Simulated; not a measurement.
Take KNbO$_{3}$ in the cubic perovskite structure (space group Pm-3m, No. 221; a = 4.026 Å) as the base.

(Cell as relaxed with PBE.)

Levels (PAW): PBE (420 eV, no spin-orbit coupling); PBEsol (420 eV, without spin-orbit coupling).

Each level relaxes its own structure.

```
quantity                         PBE  PBEsol
-------------------  ---------------  ------
volume per atom             13.06 Å³     ___
lattice parameter a          4.026 Å     ___
band gap                     1.53 eV     ___
gap character        indirect, R → Γ     ___
```

Question: Given the PBE results, estimate those of PBEsol.

Answer: 
- volume per atom, PBEsol: 12.67 Å³
- lattice parameter a, PBEsol: 3.986 Å
- band gap, PBEsol: 1.53 eV
- gap character, PBEsol: indirect, R → Γ

PBE's volume per atom lies 0.384 Å³ above PBEsol's (3.0 %); PBE's lattice parameter a lies 0.040 Å above PBEsol's (1.0 %); the two agree on the band gap and gap character. Neither level is exact; PBEsol is the comparison here, not a measurement.

Stability against distortions was not tested. Many cubic perovskites are stable only at high temperature; tilts and polar distortions were not tested. This is not the structure that KNbO3 has at room temperature and ambient pressure.
